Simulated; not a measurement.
A set of related cells and their band gap.

Cell A: MnSe (NiAs type, P6₃/mmc), 4 atoms in the cell; this is a structure built by hand that this text hasn't matched to a measured one; spin state with r2SCAN: moments up on 1 and down on 1 atoms, net moment 0.0 μB a cell, k-point mesh 12×12×6 on the run's own vectors.
```xyz
4
Lattice="3.8104 0.0000 0.0000 -1.9052 3.2999 0.0000 0.0000 0.0000 6.2710" Properties=species:S:1:pos:R:3 pbc="T T T"
Mn     0.0000     0.0000     0.0000
Mn     0.0000     0.0000     3.1355
Se     0.0000     2.2000     1.5678
Se     1.9052     1.1000     4.7033
```
Directions of the spins with r2SCAN, in the order of the atoms (0 for none): + - 0 0.

Cell B: MnSe (distorted rock salt, R-3m), 4 atoms in the cell; spin state with r2SCAN: moments up on 1 and down on 1 atoms, net moment 0.0 μB a cell, k-point mesh 10×10×10 on the run's own vectors.
```xyz
4
Lattice="-1.9186 3.3231 0.0000 -3.8372 0.0000 0.0000 -1.9186 1.1077 6.2514" Properties=species:S:1:pos:R:3 pbc="T T T"
Se    -1.9186     1.1077     1.5628
Mn    -3.8372     4.4308     6.2514
Se    -5.7558     3.3231     4.6885
Mn    -3.8372     2.2154     3.1257
```
Directions of the spins with r2SCAN, in the order of the atoms (0 for none): 0 + 0 -.

Computed with an electronic-structure code (plane waves, PAW), the program's default PAW set, cutoff 420 eV, 500 eV for r2SCAN. The structures are at rest with r2SCAN; other levels are single points on them. HSE06 runs on coarser k-point meshes, which give the r2SCAN gaps of the finer ones within 0.03 eV. Neutral cells; Fermi-Dirac smearing of at most 0.05 eV in the solids, energies taken to zero width. The lattices are those relaxed with r2SCAN, so at other levels the solids can be strained, which adds to the spread. No Hubbard U is applied. No search over spin orders was made beyond those shown. The runs are scalar-relativistic, without spin-orbit coupling. A dispersion term ran beside these levels; it doesn't touch the electrons. Gaps are highest filled to lowest empty Kohn-Sham level on the run's k-point mesh, states of defects and surfaces included; edges off the mesh make the true gap smaller, and under 0.08 eV counts as none; a gap is called direct where the least direct separation is within 0.02 eV of it.

Question: Give the band gap (eV) at the level r2SCAN, cell by cell.

Answer: 
```csv
cell,r2SCAN
A,1.13
B,1.51
```

With r2SCAN the value of B exceeds that of A by 0.38 eV.

Question: How do the other levels compare?

Answer: 
```csv
system,HSE06
A,2.12
B,2.31
```

With HSE06 the value of B exceeds that of A by 0.19 eV.

The program is a quantum-chemistry and plane-wave code.
